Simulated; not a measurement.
We consider cubic perovskite TlCdF3, described by r²SCAN+SOC (PAW).

Settings: plane-wave cutoff 560 eV, 8×8×8 k mesh, Fermi–Dirac smearing 0.01 eV, PAW data made under PBE.

Energies at three volumes about the minimum:

| V (Å³/atom) | E − E_lowest (meV/atom) |
|---|---|
| 16.778 | 1.55 |
| 17.121 | 0.00 |
| 17.463 | 1.44 |

Fit a parabola by hand: where is the minimum, what lattice constant follows, and what is the bulk modulus?

Slopes: (0.00 − 1.55)/(17.121 − 16.778) = -4.519 and (1.44 − 0.00)/(17.463 − 17.121) = 4.211 meV/Å³. Curvature E″ = 2 × (4.211 − (-4.519))/(17.463 − 16.778) = 25.489 meV/Å⁶. From the middle of the first interval, the slope vanishes at V0 = 16.9495 − (-4.519)/25.489 = 17.127 Å³/atom. B = V0 E″ = 17.127 × 25.489 meV/Å³ × 0.1602 GPa per meV/Å³ = 69.9 GPa. With 5 atoms in the cube, a = (5 × 17.127)^(1/3) = 4.408 Å. The full Birch–Murnaghan fit to all volumes gives V0 = 17.120 Å³/atom and B0 = 69.9 GPa.

Measured, for comparison: equilibrium volume per atom 17.04 Å³/atom (temperature not stated, not corrected to a static lattice, from a published cell, temperature and pressure not stated; as tabulated in Moreira and Dias (2007), arXiv:cond-mat/0703451). Computed less measured: equilibrium volume per atom +0.5 %.

Note: the relaxation could not lower the start's symmetry, so the cell can be a saddle point above a distorted one.
